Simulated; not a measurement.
Abridged output:

```
Relaxation: its limit of steps is 50 (relax.max_steps)
Pseudopotential: Co, paw, valence charge 17
Crystal: 2 atoms, lattice volume = 20.754 Å³
Basis set: ecut = 420 eV, 391 PW (Γ), exchange–correlation on 36×36×54 points (8 copies of the dense FFT grid, shifted against one another)
Bands: 23, of which v1, the nominal top of the filled ones, is band 17 counted from 1 (16 counted from 0)
Symmetry: 4 space group operations
k-points: 2842 of 10935
Functional: x = pbesol(κ = 0.804, μ = 0.12345679012345678), c = pbesol(β = 0.046)
SCF iter   1: F=—  HF=-10185.668954 eV  |F-HF|=—  |Δ(HF+E_count)|=         —  Δρ=1.09e-1 (↑6.03e-2 ↓1.09e-1)  dr2=3.36e0  dr2_m=1.26e-1  M=3.304 μB ∫|m|=3.428 μB  β_m=0.30  ethr=3.10e-3  ⟨swp⟩=4.6  Hψ=475869  notcnv=0
SCF iter   2: F=—  HF=-10184.541173 eV  |F-HF|=—  |Δ(HF+E_count)|=    1.13e0  Δρ=4.38e-2 (↑1.25e-2 ↓4.38e-2)  dr2=2.47e-1  dr2_m=1.22e-1  M=3.331 μB ∫|m|=3.493 μB  β_m=0.36  ethr=3.10e-3  ⟨swp⟩=2.6  Hψ=278150  notcnv=0  defer=581
SCF 1 converged in 10 iterations: F = -10186.013430 eV  dr2 = 6.00e-8
relax step   1: F+E_penalty+E_count = -10186.01343038 eV  Δ(F+E_penalty+E_count) = +0.000e0 eV  max|allowed force component| = 6.754e-4 eV/Å  Δτ_max = 0.0000 Å  (10 SCF iters, dr2 threshold 6.25e-7 eV, accepted)
Crystal: 2 atoms, lattice volume = 20.754 Å³
SCF iter   1: F=—  HF=-10186.013430 eV  |F-HF|=—  |Δ(HF+E_count)|=         —  Δρ=1.03e-5 (↑1.03e-5 ↓8.52e-6)  dr2=6.01e-8  dr2_m=4.96e-10  M=3.134 μB ∫|m|=3.407 μB  β_m=0.65  ethr=1.76e-10  ⟨swp⟩=1.0  Hψ=398591  notcnv=0  defer=601
SCF iter   2: F=—  HF=-10186.013430 eV  |F-HF|=—  |Δ(HF+E_count)|=   3.95e-9  Δρ=6.56e-6 (↑6.56e-6 ↓5.52e-6)  dr2=4.29e-8  dr2_m=1.44e-10  M=3.134 μB ∫|m|=3.407 μB  β_m=0.33  ethr=1.76e-10  ⟨swp⟩=2.4  Hψ=217087  notcnv=0  defer=601
SCF 2 converged in 3 iterations: F = -10186.013430 eV  dr2 = 8.85e-10
relax step   2: F+E_penalty+E_count = -10186.01343041 eV  Δ(F+E_penalty+E_count) = -3.145e-8 eV  max|allowed force component| = 6.744e-4 eV/Å  Δτ_max = 0.0000 Å  (3 SCF iters, accepted)
SCF converged after 3 iterations
Magnetization: 3.1340 μB (18.5670 up, 15.4330 down)
Absolute magnetization: 3.4080 μB (∫|ρ↑−ρ↓|, with the PAW one-centre terms)
Free energy (F): -10186.013430 eV
Internal energy: -10185.954152 eV  (E = F + TS)
E sigma→0 (E₀):  -10185.983791 eV
Entropy (-TS):   -0.059278 eV (-29.639 meV/atom)
Fermi energy:    19.527806 eV
--- Forces (eV/Å), atoms counted from 1 ---
  atom   1  Co    -0.00000000     0.00067443     0.00001516
  atom   2  Co     0.00000000    -0.00067443    -0.00001516
--- Stress (GPa, compression-positive) ---
       -0.001137       0.000000      -0.000000
        0.000000      -0.003235       0.804301
       -0.000000       0.804301       0.015590
  P = ⅓ Tr σ = 0.0037 GPa (0.037 kbar)
--- Relaxed structure (2 steps of the walk, 2 accepted, 0 SCFs on fresh bases) ---
  atoms:
    - { symbol: Co, position: [0.6666666666499999, 0.3333333333, 0.24999999999999994] }
    - { symbol: Co, position: [0.3333333333499998, 0.6666666666999999, 0.75] }
```

Q: What was computed, and what are the main results?

A: hcp Co in a fixed cell under a small yz shear (tensor strain -0.0037), which lowers its space group from P6_3/mmc to C2/m (No. 12; ferromagnetic), 2 atoms in the cell, with PBEsol (plane waves to 420 eV, PAW, no SOC). The last SCF converged to F = -10186.013430 eV, or -5093.0067 eV per atom, at a pressure of 0.0 GPa and a yz shear stress of 0.80 GPa, which the strained cell keeps because only the atoms were relaxed. The total energy compares only with runs of the same code, potentials and settings.

Magnetic state unchecked against other starts. No symmetry-breaking start was tried, so stability is untested.

Keys are those of the program.
